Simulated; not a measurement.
Structure of molten In9Ga9Zn9O38Si (periodic cell): The frame is taken from the liquid, at a set temperature of 2300 K (mean kinetic temperature of the stretch 2250 K), run with the CHGNet potential and a short-range wall. O atoms were pushed apart under 1.9 Å during the dynamics, to hinder bonds among them. The volume is set by the preparation, not predicted. It is a model cell: composition and starting density were chosen by hand, and all elements were melted together. Levels lie close to the Fermi energy in this frame, and no moments were tried. The stretch lasted under a few ps.

```
Ga9In9Zn9O38Si
1.0
    9.42978     0.00000     0.00000
    0.00000     9.42978     0.00000
    0.00000     0.00000     9.42978
In Ga Zn O Si
9 9 9 38 1
Cartesian
  0.63800   7.33504   1.08725
  4.02943   5.53670   1.60759
  5.80845   2.32424   0.91869
  8.73146   0.20399   5.00708
  4.35169   8.53832   9.13554
  9.05769   4.36791   2.11828
  6.47178   5.62158   9.07034
  6.79598   6.19501   3.18509
  1.50519   0.17258   8.36841
  5.39592   3.63008   5.45331
  4.15374   2.98142   8.43268
  5.88504   7.21097   6.35269
  7.16784   2.49795   3.73422
  2.55494   5.82580   7.99126
  8.47621   2.74930   8.90153
  6.70318   1.63458   6.86096
  7.95476   8.99479   8.51707
  2.28384   1.02340   5.09067
  3.31856   8.44150   2.40961
  0.54281   0.70494   2.27120
  3.18968   2.49950   2.71553
  1.61957   2.85932   0.16015
  9.14167   5.70912   8.17183
  2.00620   8.12779   5.98517
  3.65611   5.98459   4.69894
  5.12124   0.15986   4.60573
  1.19328   4.04446   6.23507
  7.32492   3.38087   2.18440
  0.08518   7.84304   8.01928
  1.84048   5.94356   0.24182
  8.26731   5.61822   0.42274
  3.54751   7.46270   7.92593
  3.32663   0.17656   6.21809
  7.59134   7.37397   5.08661
  5.91467   0.75770   8.69883
  4.06441   3.16300   0.96317
  2.27705   6.37831   5.92025
  9.33629   2.17213   0.90815
  8.30761   8.80149   1.14364
  2.76722   1.71792   8.94671
  5.06717   4.27747   3.79387
  5.08411   7.77146   4.92015
  2.54031   3.81859   7.97360
  3.57955   6.55128   2.98488
  5.13885   1.85870   3.93867
  9.29652   5.40139   6.15054
  0.81156   0.71962   6.12629
  6.43208   7.56668   7.87900
  8.64500   5.69949   3.39210
  2.22381   0.66012   3.27131
  1.46170   3.47391   1.88846
  7.28289   3.19083   5.39711
  2.32119   2.99919   4.93379
  4.73094   2.60246   6.60588
  5.90321   5.23969   6.60234
  8.48900   1.40614   7.75595
  0.05313   3.84560   7.76455
  5.76810   6.48600   1.48036
  5.04645   9.26223   1.65854
  4.41764   5.29396   8.68854
  6.87371   0.21178   5.99191
  0.61959   7.40528   4.39175
  1.65497   9.02646   0.91600
  6.88095   3.35374   8.89474
  7.99227   0.88821   3.44020
  8.97557   6.46654   4.93180
```

Level of theory: PBE, scalar-relativistic without spin-orbit coupling (plane waves to 420 eV, PAW). Sampling: the zone centre alone; Fermi-Dirac width 0.1 eV; no spin polarisation. One k-point is coarse where levels lie close to the Fermi energy, as here: forces can move by some tenths of an eV/Å on a denser mesh.

Question: What static pressure (without the ions' kinetic part) does the frame have on this sampling and cutoff?

Answer: 10.43 GPa

Question: List the forces that the calculation returns.

Answer: 
| atom | Fx | Fy | Fz |
|---|---|---|---|
| In1 | -3.15 | -0.27 | -0.38 |
| In2 | -0.57 | -6.62 | -6.83 |
| In3 | 3.17 | -3.81 | 1.66 |
| In4 | -0.57 | -3.04 | 2.54 |
| In5 | 4.78 | 4.41 | 3.92 |
| In6 | 3.11 | -3.02 | -3.60 |
| In7 | -2.53 | -0.16 | -2.44 |
| In8 | -4.65 | 1.27 | 0.74 |
| In9 | -0.23 | 0.30 | -2.09 |
| Ga10 | 1.21 | 3.58 | -1.65 |
| Ga11 | -1.46 | 1.16 | -2.95 |
| Ga12 | 0.25 | -2.43 | -2.86 |
| Ga13 | -1.93 | -1.37 | 0.40 |
| Ga14 | 2.51 | -0.68 | -1.04 |
| Ga15 | 2.38 | 0.77 | -0.88 |
| Ga16 | -1.38 | 3.52 | 2.88 |
| Ga17 | -1.16 | -0.44 | 1.35 |
| Ga18 | 0.59 | 4.57 | -0.62 |
| Zn19 | 0.65 | 1.27 | 0.30 |
| Zn20 | -1.71 | 0.51 | -1.24 |
| Zn21 | -0.25 | 0.31 | 1.34 |
| Zn22 | -1.39 | 2.58 | -0.07 |
| Zn23 | 0.77 | 0.21 | -1.42 |
| Zn24 | 0.23 | 0.93 | 0.04 |
| Zn25 | 0.64 | -0.50 | 1.24 |
| Zn26 | 0.27 | -0.17 | 0.46 |
| Zn27 | 1.51 | -1.81 | -1.00 |
| O28 | -1.84 | -0.03 | -0.12 |
| O29 | 0.00 | 0.81 | 0.34 |
| O30 | -0.29 | -0.23 | 1.12 |
| O31 | 2.52 | 0.23 | 1.80 |
| O32 | -2.96 | -1.35 | -3.01 |
| O33 | 0.78 | -1.41 | 0.37 |
| O34 | 0.45 | -1.41 | -0.44 |
| O35 | 0.22 | 0.54 | -0.39 |
| O36 | -1.08 | 1.92 | 1.38 |
| O37 | 1.20 | -3.61 | 1.92 |
| O38 | -0.04 | -1.45 | 0.61 |
| O39 | 0.97 | -0.86 | -1.40 |
| O40 | 2.00 | -4.41 | -1.34 |
| O41 | -0.26 | 3.25 | -0.81 |
| O42 | -1.68 | -0.79 | -1.80 |
| O43 | -0.84 | 2.38 | -1.10 |
| O44 | -3.43 | 5.36 | 3.68 |
| O45 | 0.60 | 0.15 | -0.92 |
| O46 | -1.39 | 2.48 | -2.23 |
| O47 | 0.35 | -0.69 | 1.05 |
| O48 | 2.56 | 1.47 | 5.67 |
| O49 | 1.21 | 1.19 | 3.01 |
| O50 | 0.37 | -0.32 | -0.45 |
| O51 | 1.76 | 1.49 | 2.49 |
| O52 | 0.02 | -0.92 | 0.89 |
| O53 | -0.53 | -0.48 | -0.17 |
| O54 | -0.03 | -3.00 | 4.41 |
| O55 | -0.27 | 1.02 | -0.81 |
| O56 | -0.95 | -3.45 | -0.60 |
| O57 | -0.41 | -0.83 | 2.41 |
| O58 | 1.80 | 0.40 | -0.48 |
| O59 | -2.07 | -0.33 | -0.62 |
| O60 | 0.36 | -1.22 | 1.80 |
| O61 | -0.20 | -2.78 | -1.95 |
| O62 | 3.02 | 4.36 | -1.11 |
| O63 | 1.78 | 0.50 | 0.92 |
| O64 | -3.60 | 2.02 | -0.42 |
| O65 | 0.29 | 1.06 | -3.38 |
| Si66 | -1.46 | -2.12 | 1.88 |
(forces in eV/Å)
